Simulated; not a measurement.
Consider the following.

Host crystal: corundum, with a band gap (PBE, scalar-relativistic without spin-orbit coupling).

End structure of Co on the 1x1 (0001) surface of corundum (cut with top plane Al), one in a 1x1 cell, started at the site 'bridge O-O (span 2.6 Å)':

```xyz
21
Lattice="4.8088 0.0000 0.0000 -2.4044 4.1645 0.0000 0.0000 0.0000 27.5000" Properties=species:S:1:pos:R:3 pbc="T T T"
Al     2.4044     1.3882    10.3794
O      1.5165     2.8397    10.4714
O     -0.8131     4.0580    10.4714
O     -0.7034     1.4313    10.4714
Al     0.0000     0.0000    11.3378
Al     0.0000     2.7763    11.6260
O      0.7586     1.2920    12.6382
O     -1.6648     2.8615    12.6382
O      3.3105     0.0110    12.6382
Al     2.4044     1.3884    13.5304
Al    -0.0002     0.0006    13.9798
O      3.8843     1.3883    14.8478
O      1.6645     2.6711    14.8478
O      1.6634     0.1076    14.8479
Al    -0.0004     2.7775    15.7409
Al     2.4037     1.3897    16.1646
O      0.7404     4.0963    17.0240
O      0.7709     1.4778    17.0251
O     -1.5123     2.7605    17.0235
Al    -0.0003     0.0017    17.7206
Co    -0.0020     2.7805    18.5045
```

Model: 21-atom slab, 6.7 Å thick at the start under the adsorbate (thin: gaps and levels are the slab's own), 6x6x1 mesh, Fermi-Dirac 0.01 eV, dipole correction, 9 atoms held, the rest relaxed; no symmetry held; spin-polarised, ending with about 2.1 μB a cell, a value that depends on the mesh; orders that need a larger cell were not tried, no spin-orbit, no U, no dispersion correction. The slab shows no gap over 0.04 eV on its mesh. At the end it is bonded to Al + 3 O. In PBE it is, or lies within 0.03 eV of, the lowest of the starts that converged.

A negative adsorption energy means that the adsorbate is more stable on the surface than in its reference.

**Question.** What change of the step from the bottom to the top vacuum level, against the clean slab does PBE give?

**Answer.** 0.74 eV

**Question.** What is the computed work function of the top face (PBE)?

**Answer.** 4.47 eV

**Question.** What is the computed adsorption energy against an atom of hcp Co, ferromagnetic (PBE)?

**Answer.** 3.23 eV
